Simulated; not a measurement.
The parent structure is Mg$_{2}$Ge in the anti-fluorite structure (space group Fm-3m, No. 225; a = 6.3644 Å). Axes: x, y, z lie along the cube axes.

Modification: tensor shear ε_xz = +2.74 % (engineering shear γ = 0.0548); the atoms relax in the strained cell.

Levels (PAW): PBEsol (420 eV, no spin-orbit coupling); r2SCAN (500 eV, spin-orbit coupling left out).

The geometry is relaxed with PBEsol.

```
Quantity                Value
--------------------  -------
PBEsol band gap          zero
PBEsol gap character   absent
PBEsol pressure       0.1 GPa
```

With r2SCAN at the same geometry, the band gap becomes 0.06 eV (PBEsol: zero); the gap character changes from absent to indirect, Γ → X; the pressure is nearly the same (0.2 GPa; PBEsol: 0.1 GPa).

Single points use the geometry relaxed with PBEsol. Their cutoffs differ, which shifts pressures a little. Whether these cells are dynamically stable was not tested. The final runs are not spin-polarised. The zero or small gap of Mg2Ge can change with the level of theory. k-point labels follow each cell's own Brillouin zone.
